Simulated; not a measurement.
Base system: Na in the bcc (W type) structure (space group Im-3m, No. 229; a = 4.222 Å).

Method: r2SCAN (PAW, without spin-orbit coupling).

Before the change:

```
Item                   Value
-------------------  -------
Lattice parameter a  4.222 Å
```

Modification: full substitution Na → H, then cell and atoms are relaxed. The product is a hypothetical monatomic bcc metal, held in this symmetry and run without spin polarisation; real hydrogen at ordinary pressure consists of H2 molecules.

Tabulated Pauling electronegativity and covalent radius: Na 0.93, 1.66 Å; H 2.20, 0.31 Å.

### Question
Estimate the effect on the lattice parameter a.

### Answer
The lattice parameter a drops by 2.420 Å (4.222 Å → 1.802 Å).

Whether these cells are dynamically stable was not tested.
